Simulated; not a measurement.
Model: Si(111) 1x1 surface, 6 top atoms, 3 bilayers, bottom bilayer H-capped and fixed, every top atom capped by H; cell 11.5 x 6.6 Å; one H replaced by OH; about 9 Å thick over its heavy atoms, 18 atoms held. Level of theory: PBE-D3(BJ) (plane waves to 420 eV, PAW). k mesh 1 x 2 x 1. The slab states were run without spin polarisation. Slab thickness, cell and mesh are as stated and are not converged limits. Energies are static: no zero-point or thermal part. Relaxed states are local minima reached from one prepared geometry each.

End state of this step: ZrCl4, bound to one O-H group, takes the H of a neighbouring group, which it binds too. Atoms near the product:

| atom | x (Å) | y (Å) | z (Å) |
|---|---|---|---|
| H(14) | 0.005 | 0.106 | 11.039 |
| H(15) | -0.260 | 2.787 | 13.299 |
| H(46) | -1.913 | 3.323 | 11.053 |
| Zr(a0) | 3.153 | 3.651 | 12.219 |
| Cl(a1) | 4.676 | 5.005 | 13.483 |
| Cl(a2) | -1.039 | 1.757 | 13.466 |
| Cl(a3) | 1.141 | 4.696 | 12.878 |
| Cl(a4) | 2.941 | 1.534 | 13.121 |

Question: What energy does it take to move HCl into the gas, one a cell, with the surface relaxed behind it, and what are its closest contacts before it leaves?

Answer: 0.25 eV. Its closest contact to the surface is H(15) to Cl(a3) at 2.41 Å; this is a weak, nearly linear Cl–H···Cl hydrogen bond. No covalent bond holds it to the surface, so it is physisorbed.
